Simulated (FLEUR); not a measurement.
FLEUR run on a sheet of PtSe2 (3 atoms in the cell): self-consistent single point.

Method of the run: PBE, all-electron FLAPW (FLEUR, film geometry), scalar-relativistic valence with spin-orbit coupling in second variation run with FLEUR.

```yaml
crystal:
  lattice:
    - [3.61926, 0.00000, 0.00000]
    - [-1.80963, 3.13437, 0.00000]
    - [0.00000, 0.00000, 16.98204]
  atoms:
    - { symbol: Pt, position: [0.00000, 0.00000, 0.50000] }
    - { symbol: Se, position: [0.33333, 0.66667, 0.58780] }
    - { symbol: Se, position: [0.66667, 0.33333, 0.41220] }
```

Reference input (self-consistent single point, DFT, PBE, all-electron FLAPW (FLEUR, film geometry), scalar-relativistic valence): Kmax = 3.6 1/bohr; GmaxXC = 12.6 1/bohr; xcFunctional = pbe; jspins = 1; l_soc = F; mode = gauss; fermiSmearingEnergy = 0.00499791 Htr; mesh (inpgen div1-3) = 9 9 1; inpgen gamma flag = false; Gmax = 12.6 1/bohr; numbands = 0; maxIterBroyd = 99. This run's input differs from it in these lines:

```diff
@@ -16,2 +16,3 @@
 &kpt div1=9 div2=9 div3=1 /
+&soc 0.0 0.0 /
 &end /
@@ -29,5 +30,5 @@
       <magnetism jspins="1"/>
-      <soc l_soc="F" theta="0.0" phi="0.0" spav="F"/>
+      <soc l_soc="T" theta="0.0" phi="0.0" spav="F"/>
       <expertModes spex="0" secvar="F"/>
-      <geometryOptimization l_f="T" forcealpha="1.0" forcemix="BFGS" epsdisp="0.00001" epsforce="0.00001"/>
+      <geometryOptimization l_f="F" forcealpha="1.0" forcemix="BFGS" epsdisp="0.00001" epsforce="0.00001"/>
       <ldaU l_linMix="F" mixParam="0.05" spinf="1.0"/>
```

The program printed (abridged):

```
 Iteration:     1   Distance:      13.39429378 me/bohr^3
 Iteration:     2   Distance:      11.88316159 me/bohr^3
 Iteration:     3   Distance:       4.95205861 me/bohr^3
 Iteration:     4   Distance:       2.16903465 me/bohr^3
 Iteration:     5   Distance:       1.33003150 me/bohr^3
   [... 15 lines left out ...]
 Iteration:    21   Distance:       0.00003603 me/bohr^3
 Iteration:    22   Distance:       0.00003022 me/bohr^3
 Iteration:    23   Distance:       0.00001185 me/bohr^3
 Iteration:    24   Distance:       0.00000824 me/bohr^3
 Run finished successfully
 Stop message:
   all done

[file out, last iteration]
             iter=     24
[...]
          vacuum :                            -0.0003691565
 9990nmzxy=  100
 9992nmzdiff=  153
          vacuum :                            -0.0092927572
          total density-effective poten   -4.0304807207E+04
          vacuum :                            -0.0085179640
          total charge density-energy d   -5.3332612083E+02
 Updated energy parameters for spin:           1
[...]
 fermi energy and band-weighting factors:
   [... 16 lines left out ...]

[...]
FERMIE:
          first approx. to ef    (T=0)  :  -0.192552 htr   (energy of the highest occ. eigenvalue)
          number of occ. states  (T=0)  :       1392
          first approx. to seigv (T=0)  :-120.841374 htr
   [... lines left out ...]
     k-point=   15
   [... 7 lines left out ...]
     k-point=   16
   [... 7 lines left out ...]
     k-point=   17
   [... 7 lines left out ...]
     k-point=   18
   [... 7 lines left out ...]
     k-point=   19
   [... 7 lines left out ...]
     k-point=   20
   [... 7 lines left out ...]
     k-point=   21
   [... 7 lines left out ...]
     k-point=   22
   [... 7 lines left out ...]
     k-point=   23
   [... 5 lines left out ...]
```

The run converged in 24 iterations. 

The starting cell was generated: these elements placed on a structure prototype, without a prior relaxation; it need not be a known phase or ordering of this composition. Its lattice was rescaled in the plane by a random factor within 2.5 % of one. Values depend on the basis (sphere radii, cutoffs, local orbitals), which need not be converged.

These are the values that this program gave, and no reference: the default basis lacks the next d shell.

Cost on one core of a shared machine: roughly 2 min.
